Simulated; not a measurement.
# BP: electrons 7.0×10^20 cm⁻³

Base system: BP in the zinc blende structure (space group F-43m, No. 216; a = 4.537 Å).

One thing is altered: 0.0163 electrons added to each cell, a density of 7.0×10^20 cm⁻³, with a uniform compensating background at fixed cell and a 300 K Fermi–Dirac width.

All numbers come from Kohn–Sham DFT with the r2SCAN functional, run with PAW and 500 eV plane waves, scalar-relativistic without spin-orbit coupling. k-mesh 29×29×29 (Γ-centred); smearing 0.0259 eV (Fermi–Dirac).

```tsv
quantity	base	changed	shift
gap between the host's bands	1.41 eV	1.41 eV	-0.005 eV
gap character	indirect, Γ → a point along ⟨100⟩, 1.15 Å⁻¹ from Γ	indirect, Γ → a point along ⟨100⟩, 1.15 Å⁻¹ from Γ	–
Fermi level relative to the doped band's edge (positive inside the band; to 0.05 eV)	–	+0.20 eV	–
```

Charged cell with a jellium background: band edges are those of the host's band count, and energies are not comparable with the neutral cell. Relaxations keep the symmetry of their start, so a distortion to a lower symmetry or another phase is not found.
